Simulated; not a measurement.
**Response to strain in GaN**

The reference is GaN in the wurtzite structure (space group P6_3mc, No. 186; a = 3.2186 Å, c = 5.2435 Å). Axes: x lies along a and z along c of the hexagonal cell.

Strains are applied to the cell and any free atomic positions relax; under biaxial strain the out-of-plane vector relaxes too.

The values are results of PBE, without spin-orbit coupling, earlier PAW set, not measurements.

Notes on the quantities. electron mass: principal values; pressure: mean of the normal stresses, compression positive.

```csv
variant,band gap,electron mass,pressure
base,1.71 eV,"0.14, 0.16, 0.16 mₑ (at Γ)",0.00 GPa
"biaxial strain −1.22 %, plane normal [001], relaxed out of plane",1.77 eV,"0.15, 0.17, 0.17 mₑ (at Γ)",3.41 GPa
"biaxial strain +1.53 %, plane normal [001], relaxed out of plane",1.54 eV,"0.14, 0.15, 0.15 mₑ (at Γ)",-3.83 GPa
"biaxial strain +3.84 %, plane normal [001], relaxed out of plane",1.22 eV,"0.12, 0.13, 0.13 mₑ (at Γ)",-8.71 GPa
isotropic strain −1.95 %,…,"0.17, 0.19, 0.19 mₑ (at Γ)",11.57 GPa
isotropic strain +5.67 %,0.63 eV,"0.061, 0.068, 0.068 mₑ (at Γ)",-19.59 GPa
uniaxial strain ε_xx = +1.26 %,1.61 eV,"0.14, 0.15, 0.15 mₑ (at Γ)",…
tensor shear ε_yz = −2.01 %,1.61 eV,"0.14, 0.16, 0.16 mₑ (at Γ)",0.02 GPa
tensor shear ε_xy = +0.58 %,1.68 eV,"0.14, 0.16, 0.16 mₑ (at Γ)",0.00 GPa
tensor shear ε_yz = −0.86 %,1.68 eV,"0.14, 0.16, 0.16 mₑ (at Γ)",0.01 GPa
```

Task: Some entries are withheld; estimate them.

Result: 
- isotropic strain −1.95 %, band gap: 2.10 eV
- uniaxial strain ε_xx = +1.26 %, pressure: -2.09 GPa

Effective masses come from finite differences of ±0.01 Å⁻¹. Stability against distortions was not tested.
